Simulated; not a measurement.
We consider FeGe (model structure, from the rocksalt type, Fm-3m, No. 225), described by PBEsol (PAW).

Run with plane-wave cutoff 500 eV, 14×14×14 k mesh, Fermi–Dirac smearing 0.05 eV, spin-polarised with parallel moments, scalar-relativistic PAW data made under PBE.

Cell (relaxed at this level):

Space group Fm-3m (No. 225); a = b = c = 4.798 Å, α = β = γ = 90.00°

```json
[
 {"atom": "Ge", "site": "4a", "symmetry": "m-3m", "x": "0.0000", "y": "0.0000", "z": "0.0000"},
 {"atom": "Fe", "site": "4b", "symmetry": "m-3m", "x": "0.5000", "y": "0.5000", "z": "0.5000"}
]
```
(The calculation used a cell of 2 atoms; values per cell refer to that cell.)

### Question
Give the computed magnetic moment (largest site, within a sphere).

### Answer

- magnetic moment (largest site, within a sphere) = 1.44 μB

The run finds no gap.

Note: the magnetic order was assumed, not searched for or taken from measurement; the moments ended far under their starting size, a low-moment state that need not be the lowest; the cell keeps the symmetry of its start, so it can be a saddle point.

Moments are spin moments.

Static lattice: no zero-point or thermal effects.

A model structure was made by putting elements into a prototype or built by hand; it is no filed structure, need not be a known phase, and can be a saddle point held by its symmetry.

The program is a quantum-chemistry and plane-wave code.
